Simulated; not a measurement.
Consider a (110) superlattice of 15 layers of InSb and 1 of AgI (both in the zinc blende type), in-plane lattice that of InSb; the cell holds In15Sb15Ag1I1 (AgI held in this type, which need not be the stable form); the substrate's cell, relaxed on its own mesh, departs from cubic by 0.3 %.

The numbers are results of PBE (plane waves to 420 eV, PAW), not measurements. Spin–orbit coupling is left out; with elements this heavy it can move edges by tenths of an eV. Its k-point mesh 7×5×1, Fermi–Dirac width 0.01 eV.

Predict its period and gap.

The period is 37.70 Å. The in-plane lattice vector is 4.696 Å and the PBE gap of the superlattice over the mesh and listed points off it comes out as under 0.05 eV, a closing that PBE's small gaps can cause.
